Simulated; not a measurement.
Worked example: dielectric-response calculation of AgI (I-4m2, 2 atoms in the cell).

Method: LDA (PW92), default PAW files made with PBE (plane waves).

```yaml
crystal:
  lattice:
    - [-2.40655, 2.40655, 3.21075]
    - [2.40655, -2.40655, 3.21075]
    - [2.40655, 2.40655, -3.21075]
  atoms:
    - { symbol: Ag, position: [0.25000, 0.75000, 0.50000] }
    - { symbol: I, position: [0.00000, 0.00000, 0.00000] }
```

Reference input (self-consistent single point, DFT, LDA (PW92), plane waves, default PAW files made with PBE): basis.ecutwfc = 420 eV; kpoints.mp_grid.grid = 7 7 7; hamiltonian.xc = lda; hamiltonian.pseudopotentials = {kind: paw} (the program's default PAW files); scf.occupations.method = fixed. This run's input differs from it in these lines:

Input:
```diff
@@ -12,3 +12,3 @@
 kpoints:
-  mp_grid: { grid: [7, 7, 7] }
+  mp_grid: { grid: [5, 5, 5] }
 hamiltonian:
@@ -18,6 +18,3 @@
   occupations: { method: fixed }
-output:
-  forces: true
-  eigenvalues: true
-  stress: true
+dielectric: {}
```

Output, abridged:

```
SCF iter   1: F=—  HF=-14814.148346 eV  |F-HF|=—  |Δ(HF+E_count)|=         —  Δρ=7.24e-3  dr2=3.17e-2  ethr=1.77e-3  ⟨swp⟩=5.5  Hψ=3440  notcnv=0  defer=73
all-band conjugate gradients solve this SCF's bands
preconditioner: auto → none
SCF iter   2: F=—  HF=-14814.140499 eV  |F-HF|=—  |Δ(HF+E_count)|=   7.85e-3  Δρ=3.45e-3  dr2=5.63e-3  ethr=8.80e-5  ⟨swp⟩=2.6  Hψ=1934  notcnv=0  defer=77
SCF iter   3: F=—  HF=-14814.139123 eV  |F-HF|=—  |Δ(HF+E_count)|=   1.38e-3  Δρ=1.55e-3  dr2=8.82e-4  ethr=1.57e-5  ⟨swp⟩=2.9  Hψ=1636  notcnv=0  defer=77
   [... lines left out ...]
SCF iter   5: F=—  HF=-14814.138968 eV  |F-HF|=—  |Δ(HF+E_count)|=   2.01e-5  Δρ=6.02e-5  dr2=1.68e-6  ethr=3.09e-7  ⟨swp⟩=2.4  Hψ=1321  notcnv=0  defer=77
SCF iter   6: F=—  HF=-14814.138972 eV  |F-HF|=—  |Δ(HF+E_count)|=   3.98e-6  Δρ=8.68e-6  dr2=3.38e-8  ethr=4.66e-9  ⟨swp⟩=2.5  Hψ=1305  notcnv=0  defer=58
SCF iter   7: F=—  HF=-14814.138972 eV  |F-HF|=—  |Δ(HF+E_count)|=   2.74e-9  Δρ=1.67e-6  dr2=1.84e-9  ethr=9.38e-11  ⟨swp⟩=2.1  Hψ=1392  notcnv=0  defer=58
SCF iter   8: F=-14814.138972 eV  HF=-14814.138972 eV  |F-HF|=3.64e-11  |Δ(HF+E_count)|=  5.13e-10  Δρ=3.42e-7  dr2=6.82e-11  ethr=1.00e-12  ⟨swp⟩=5.5  Hψ=3880  notcnv=0
SCF 1 converged in 8 iterations: F = -14814.138972 eV  dr2 = 6.82e-11
DFPT response loops at Γ: preconditioner auto → none (the input reference at scf.mixing.eps_inf says where Resta's filter doesn't serve); β = 0.50 …
── the response to a field inside a basis, on 8×8×10 k-points: an SCF that follows is theirs, and a resumed run solves both again ──
Crystal: 2 atoms, lattice volume = 74.380 Å³
Bands: 19, of which v1, the nominal top of the filled ones, is band 18 counted from 1 (17 counted from 0)
k-points: 180
Initial density: handed on by an earlier stage of this run
Initial wavefunctions: pseudopotential atomic-orbital guess (no wavefunctions were taken with the density)
Eigensolver: Dense (180 Hₖ)
   [... lines left out ...]
Free energy (F): -14814.138972 eV
Fermi energy:    5.357294 eV
   [... lines left out ...]
         0.00000    0.00000    1.27533
    site 1:
        -1.36948    0.00000   -0.00000
         0.00000   -1.36948   -0.00000
        -0.00000   -0.00000   -1.27533
  Z* charge neutrality: 5.999e-4 e pre-enforcement
  solved inside a basis spanned on kpoints, on 8×8×10 k-points transformed towards the longest dipole: ε∞ is read to err by 1.7e-2, Z* by 2.0e-2 e (field_mesh …
```

The first self-consistent run converged in 8 iterations, and the one on the denser response mesh in 4. 

Summary of the result:
* **Free energy E − TS (on the zero of these files)**: -14814.1390 eV
* **Top of the valence band (on the code's own zero)**: 5.36 eV
* **Gap on the k-point mesh**: 1.00 eV
* **ε∞, solved on 8×8×10 k-points, with an error of about 0.02 by the code's own estimate (xx, yy, zz)**: 5.52, 5.52, 5.29
* **Born charges on the same 8×8×10 k-points (mean of the diagonal, e)**: Ag 1.34, I -1.34

The starting cell comes from a database of computed structures (which also holds hypothetical and non-ambient phases and stackings), without a prior relaxation at this level. Its lattice was rescaled by up to half a per cent. Spin-orbit coupling is off.

Cost on one core of a shared machine: roughly 70 s.
